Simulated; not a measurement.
Mg2Ge under a change: uniaxial strain ε_xx = −5.83 %

The reference is Mg₂Ge in the anti-fluorite structure (space group Fm-3m, No. 225; a = 6.421 Å). Axes: x, y, z lie along the cube axes.

The change: the cell is compressed by 5.83 % along x with no lateral relaxation, atoms relaxed at fixed cell.

All numbers come from PBE, no spin-orbit coupling, earlier PAW set. Settings: 9×9×9 k-points, 0.05 eV Fermi–Dirac smearing.

* **Volume per atom**: 20.78 Å³ (base 22.06 Å³)
* **Space group**: I4/mmm (No. 139) (base Fm-3m (No. 225))
* **Energy relative to the base (free energy F)**: +27 meV/atom
* **Pressure (mean of the normal stresses, compression positive)**: 3.4 GPa (base 0.0 GPa)
* **Band gap**: zero (base 0.17 eV)
* **Stress (xx, yy, zz, yz, xz, xy; compression positive)**: (7.1, 1.6, 1.6, 0.0, 0.0, 0.0) GPa (rough)

Final structure:

```xyz
3
Lattice="0.0000 3.2106 3.2106 3.0234 0.0000 3.2106 3.0234 3.2106 0.0000" Properties=species:S:1:pos:R:3 pbc="T T T"
Ge     0.0000     0.0000     0.0000
Mg     1.5117     1.6053     1.6053
Mg     4.5351     4.8159     4.8159
```

Cost of the whole job for the changed cell (relaxation, final SCF and bands): roughly 11 core-seconds.

A case with no gap was solved on a k-mesh chosen for an insulator, which is coarse for it. Without a gap, meshes like the base's 9×9×9 leave anisotropic stresses uncertain by several tenths of a GPa, and small strain energies with them. Whether these cells are dynamically stable was not tested. All final runs are without spin polarisation. A zero or small gap of Mg2Ge can be the functional's error rather than a property of the material.
